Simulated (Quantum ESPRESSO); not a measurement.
Worked example: self-consistent single point of ScPb₃ (I4/mmm, 4 atoms in the cell) in Quantum ESPRESSO

Computed with LDA (PZ), GBRV 1.5 ultrasoft (LDA) pseudopotentials (plane waves; Quantum ESPRESSO).

Input:

```fortran
&control
 calculation = 'scf'
 prefix = 'ScPb3'
 outdir = './tmp/'
 pseudo_dir = './'
 tprnfor = .true.
 tstress = .true.
/
&system
 ibrav = 7
 celldm(1) = 8.5691520847
 celldm(3) = 2.436680192299
 nat = 4
 ntyp = 2
 ecutwfc = 50
 ecutrho = 400
 occupations = 'smearing'
 smearing = 'gauss'
 degauss = 0.0036749
/
&electrons
 conv_thr = 1.0d-10
 mixing_beta = 0.7
/
ATOMIC_SPECIES
Sc    44.9559  sc_lda_v1.uspp.F.UPF
Pb   207.2000  pb_lda_v1.uspp.F.UPF
ATOMIC_POSITIONS bohr
Sc    0.0000000000    0.0000000000    0.0000000000
Pb   -4.2845760424    0.0000000000    5.2200707874
Pb    0.0000000000    4.2845760424    5.2200707874
Pb    0.0000000000    0.0000000000   10.4401415748
K_POINTS automatic
7 7 7  0 0 0
```

Log, with long lists cut:

```
     G-vector sticks info
     --------------------
     sticks:   dense  smooth     PW     G-vecs:    dense   smooth      PW
     Sum        3085    1545    453               103571    36567    5913

     bravais-lattice index     =            7
     lattice parameter (alat)  =       8.5692  a.u.
     unit-cell volume          =     766.6234 (a.u.)^3
     number of atoms/cell      =            4
     number of atomic types    =            2
     number of electrons       =        53.00
     number of Kohn-Sham states=           32
     kinetic-energy cutoff     =      50.0000  Ry
     charge density cutoff     =     400.0000  Ry
     scf convergence threshold =      1.0E-10
     mixing beta               =       0.7000
     number of iterations used =            8  plain     mixing
     Exchange-correlation= SLA  PZ   NOGX NOGC
                           (   1   1   0   0   0   0   0)

     crystal axes: (cart. coord. in units of alat)
               a(1) = (   0.500000  -0.500000   1.218340 )
               a(2) = (   0.500000   0.500000   1.218340 )
               a(3) = (  -0.500000  -0.500000   1.218340 )

     reciprocal axes: (cart. coord. in units 2 pi/alat)
               b(1) = (  1.000000 -1.000000  0.000000 )
               b(2) = (  0.000000  1.000000  0.410394 )
               b(3) = ( -1.000000  0.000000  0.410394 )

     ./sc_lda_v1.uspp.F.UPF
     Pseudo is Ultrasoft + core correction, Zval = 11.0
     Using radial grid of  849 points,  6 beta functions with:
     Q(r) pseudized with  6 coefficients,  rinner =    1.200   1.200   1.200
                                                       1.200   1.200

     ./pb_lda_v1.uspp.F.UPF
     Pseudo is Ultrasoft + core correction, Zval = 14.0
     Using radial grid of  899 points,  6 beta functions with:
     Q(r) pseudized with  6 coefficients,  rinner =    1.000   1.000   1.000
                                                       1.000   1.000

     atomic species   valence    mass     pseudopotential
     Sc               11.00    44.95590     Sc( 1.00)
     Pb               14.00   207.20000     Pb( 1.00)

     16 Sym. Ops., with inversion, found

   Cartesian axes

     site n.     atom                  positions (alat units)
         1        Sc     tau(   1) = (   0.0000000   0.0000000   0.0000000  )
         2        Pb     tau(   2) = (  -0.5000000   0.0000000   0.6091700  )
         3        Pb     tau(   3) = (   0.0000000   0.5000000   0.6091700  )
         4        Pb     tau(   4) = (   0.0000000   0.0000000   1.2183401  )

     number of k points=    40  Gaussian smearing, width (Ry)=  0.0037
                       cart. coord. in units 2pi/alat
        k(    1) = (   0.0000000   0.0000000   0.0000000), wk =   0.0058309
        k(    2) = (  -0.1428571   0.0000000   0.0586278), wk =   0.0466472
        k(    3) = (  -0.2857143   0.0000000   0.1172556), wk =   0.0466472
   [... 37 lines left out ...]

     Dense  grid:   103571 G-vectors     FFT dimensions: (  80,  80,  80)

     Smooth grid:    36567 G-vectors     FFT dimensions: (  60,  60,  60)

     Initial potential from superposition of free atoms

     starting charge      52.9926, renormalised to      53.0000

     negative rho (up, down):  4.678E-02 0.000E+00

     Self-consistent Calculation

     iteration #  1     ecut=    50.00 Ry     beta= 0.70
     Davidson diagonalization with overlap
     ethr =  1.00E-02,  avg # of iterations =  2.0

     Threshold (ethr) on eigenvalues was too large:
     Diagonalizing with lowered threshold

     Davidson diagonalization with overlap
     ethr =  4.77E-05,  avg # of iterations =  4.7

     negative rho (up, down):  4.781E-02 0.000E+00

     total energy              =    -586.42805443 Ry
     estimated scf accuracy    <       0.03010936 Ry

     iteration #  2     ecut=    50.00 Ry     beta= 0.70
     Davidson diagonalization with overlap
     ethr =  5.68E-05,  avg # of iterations =  4.8

     negative rho (up, down):  4.825E-02 0.000E+00

     total energy              =    -586.43078706 Ry
     estimated scf accuracy    <       0.01728536 Ry

     iteration #  3     ecut=    50.00 Ry     beta= 0.70
     Davidson diagonalization with overlap
     ethr =  3.26E-05,  avg # of iterations =  4.8

     negative rho (up, down):  4.864E-02 0.000E+00

     total energy              =    -586.43402347 Ry
     estimated scf accuracy    <       0.01682764 Ry

   [... 4 blocks of this kind left out ...]

     iteration #  8     ecut=    50.00 Ry     beta= 0.70
     Davidson diagonalization with overlap
     ethr =  1.15E-10,  avg # of iterations =  9.4

     negative rho (up, down):  4.913E-02 0.000E+00

     total energy              =    -586.43696164 Ry
     estimated scf accuracy    <          7.0E-10 Ry

     iteration #  9     ecut=    50.00 Ry     beta= 0.70
     Davidson diagonalization with overlap
     c_bands:  1 eigenvalues not converged
     c_bands:  1 eigenvalues not converged
     c_bands:  1 eigenvalues not converged
     c_bands:  2 eigenvalues not converged
     c_bands:  1 eigenvalues not converged
     c_bands:  2 eigenvalues not converged
     ethr =  1.32E-12,  avg # of iterations = 15.9

     negative rho (up, down):  4.913E-02 0.000E+00

     End of self-consistent calculation

          k = 0.0000 0.0000 0.0000 (  4567 PWs)   bands (ev):

   -39.0644 -17.9813 -17.9337 -17.9337  -6.3531  -6.1452  -6.0955  -6.0001
    -6.0001  -5.8935  -5.8935  -5.8555  -5.7796  -5.7664  -5.7635  -5.7315
    -5.7315  -5.7221  -5.5320  -0.5711   3.2171   5.1962   7.2459   9.0923
     9.0923  10.2222  11.2053  11.2053  11.9614  12.2347  12.6699  12.6699

          k =-0.1429 0.0000 0.0586 (  4608 PWs)   bands (ev):

   -39.0643 -17.9812 -17.9351 -17.9338  -6.3173  -6.1248  -6.0761  -6.0032
    -5.9980  -5.8950  -5.8886  -5.8461  -5.7958  -5.7778  -5.7634  -5.7387
    -5.7331  -5.7248  -5.5773  -0.4010   3.1700   4.6492   7.4815   9.2539
     9.3528   9.5872  10.7736  11.2526  12.1051  12.4626  12.4928  12.7855

   [... 38 blocks of this kind left out ...]

     the Fermi energy is    10.7494 ev

!    total energy              =    -586.43696164 Ry
     estimated scf accuracy    <          6.1E-11 Ry
     smearing contrib. (-TS)   =      -0.00015892 Ry
     internal energy E=F+TS    =    -586.43680272 Ry

     The total energy is F=E-TS. E is the sum of the following terms:
     one-electron contribution =    -130.44685903 Ry
     hartree contribution      =      99.42956271 Ry
     xc contribution           =    -202.51559147 Ry
     ewald contribution        =    -352.90391493 Ry

     convergence has been achieved in   9 iterations

     negative rho (up, down):  4.913E-02 0.000E+00

     Forces acting on atoms (cartesian axes, Ry/au):

     atom    1 type  1   force =     0.00000000    0.00000000    0.00000000
   [... zero for the other atoms too ...]

     Total force =     0.000000     Total SCF correction =     0.000000

     negative rho (up, down):  4.913E-02 0.000E+00
          total   stress  (Ry/bohr**3)                   (kbar)     P=      -48.98
  -0.00033436   0.00000000   0.00000000          -49.19        0.00        0.00
   0.00000000  -0.00033436   0.00000000            0.00      -49.19        0.00
   0.00000000   0.00000000  -0.00033007            0.00        0.00      -48.56

   JOB DONE.
```

The run converged in 9 iterations.

The starting cell comes from a database of computed structures (which also holds hypothetical and non-ambient phases and stackings), without a prior relaxation at this level. Spin-orbit coupling is off. With a pressure of about -5 GPa the cell is away from its equilibrium volume at this level.

Cost on one core of a shared machine: roughly 3 min.
